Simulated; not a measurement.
## Pressure series in GaN

Base system: GaN (space group Pnma, No. 62; a = 6.065 Å, b = 3.295 Å, c = 5.409 Å).

Cell and atoms are relaxed at each pressure.

Level of theory: PBE (plane waves to 420 eV, PAW, no spin-orbit coupling).

Notes on the quantities. electron mass: principal values.

```json
[
 {"variant": "base", "band gap": "1.61 eV", "electron mass": "0.16, 0.20, 0.20 mₑ", "gap character": "direct at Γ", "shortest interatomic distance": "190.1 pm"},
 {"variant": "P = −2 GPa", "band gap": "1.52 eV", "electron mass": "0.16, 0.19, 0.20 mₑ", "gap character": "direct at Γ", "shortest interatomic distance": "191.2 pm"},
 {"variant": "P = −1 GPa", "band gap": "1.56 eV", "electron mass": "0.16, 0.19, 0.20 mₑ", "gap character": "direct at Γ", "shortest interatomic distance": "190.6 pm"},
 {"variant": "P = 0.3 GPa", "band gap": "1.62 eV", "electron mass": "0.16, 0.20, 0.20 mₑ", "gap character": "direct at Γ", "shortest interatomic distance": "190.0 pm"},
 {"variant": "P = 0.7 GPa", "band gap": "1.63 eV", "electron mass": "0.17, 0.20, 0.20 mₑ", "gap character": "direct at Γ", "shortest interatomic distance": "189.8 pm"},
 {"variant": "P = 1.5 GPa", "band gap": "1.67 eV", "electron mass": "0.17, 0.20, 0.21 mₑ", "gap character": "direct at Γ", "shortest interatomic distance": "189.4 pm"},
 {"variant": "P = 3 GPa", "band gap": "1.74 eV", "electron mass": "0.17, 0.20, 0.21 mₑ", "gap character": "direct at Γ", "shortest interatomic distance": "188.8 pm"},
 {"variant": "P = 5 GPa", "band gap": "1.83 eV", "electron mass": "0.18, 0.20, 0.21 mₑ", "gap character": "direct at Γ", "shortest interatomic distance": "188.0 pm"},
 {"variant": "P = 7.5 GPa", "band gap": "1.88 eV", "electron mass": "0.18, 0.21, 0.22 mₑ", "gap character": "indirect, Y–Γ (62 % along) → Γ", "shortest interatomic distance": "187.3 pm"},
 {"variant": "P = 10 GPa", "band gap": "1.83 eV", "electron mass": "0.18, 0.20, 0.21 mₑ", "gap character": "indirect, Y–Γ (75 % along) → Γ", "shortest interatomic distance": "187.2 pm"}
]
```

Masses are band curvatures over ±0.01 Å⁻¹ around the edge. One number stands for values within 4 % of each other. No symmetry-breaking start was tried, so stability is untested. GaN in this structure type is a model phase that may not exist. This is not the ambient-pressure structure of GaN.

The program is a first-principles code.
